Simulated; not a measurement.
The reference is HgSe in the zinc blende structure (space group F-43m, No. 216).

```
HgSe
1.0
    0.00000     3.06666     3.06666
    3.06666     0.00000     3.06666
    3.06666     3.06666     0.00000
Se Hg
1 1
Direct
  0.25000   0.25000   0.25000
  0.00000   0.00000   0.00000
```

Method: PBEsol, scalar-relativistic without spin-orbit coupling.

Base values:

- Band gap = zero
- Shortest interatomic distance = 2.656 Å

One thing is altered: a hydrostatic pressure of 50 GPa.

Task: Predict the new band gap and shortest interatomic distance.

Result: The band gap stays zero; the shortest interatomic distance falls by 0.3144 Å to 2.341 Å.

The mesh was chosen for an insulator and is coarse for the gapless case. With Hg present, leaving out spin-orbit coupling can change the band edges. Load acts through the strain it causes; cell and atoms are relaxed under it. No phonon test of stability was made. Tetrahedral semiconductors of this kind turn to denser phases somewhere between about 1 and 50 GPa; those were not computed. HgSe leaves zinc blende far below 50 GPa, so the compressed cell here is hypothetical. The final runs are not spin-polarised. The zero gap of zinc blende HgSe at ambient pressure is a property of the material, a semimetal whose highest filled and lowest empty bands touch at Γ.
